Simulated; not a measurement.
# Effective masses and thermopower of AlP under load (space group I-4m2)

Input:

```
CELL_PARAMETERS angstrom
      0.00000     2.74939     2.70929
      2.74939     0.00000     2.70929
      2.74939     2.74939     0.00000
ATOMIC_POSITIONS crystal
  Al 0.00000 0.00000 0.00000
  P  0.75000 0.75000 0.75000
```

All values below come from r2SCAN with spin-orbit coupling, rigid bands (plane waves, PAW). Condition of this run: uniaxial stress zz = 1 GPa (compression positive) (the target of the relaxation). How the cell was made: cell and atoms relaxed with r2SCAN, then loaded as said.

```yaml
band_gap: 1.81 eV
electron conductivity mass (300 K, dilute): 0.28 (x), 0.28 (y), 0.66 (z) mₑ
hole conductivity mass (300 K, dilute): 0.68 (x), 0.68 (y), 0.62 (z) mₑ
effective density of states N_c (300 K): 6.5e18 cm⁻³
effective density of states N_v (300 K): 2.2e19 cm⁻³
density_of_states_mass_electrons: 0.40 mₑ
density_of_states_mass_holes: 0.91 mₑ
Seebeck coefficient, n-type 1e19 cm⁻³, 300 K: -223 μV/K
best n-type power factor at 300 K for τ = 10 fs (best axis; densities from 1e16 to 1e21 cm⁻³ tried, whether or not they can be reached): 7.7 μW/(cm·K²) at 1e20 cm⁻³
Seebeck coefficient, p-type 1e19 cm⁻³, 300 K: 363 μV/K
best p-type power factor at 300 K for τ = 10 fs (best axis; densities from 1e16 to 1e21 cm⁻³ tried, whether or not they can be reached): 21 μW/(cm·K²) at 3e20 cm⁻³
```

Rigid bands; masses and Seebeck coefficients take one relaxation time τ for all states and one kind of carrier; polarons and phonon drag are left out.
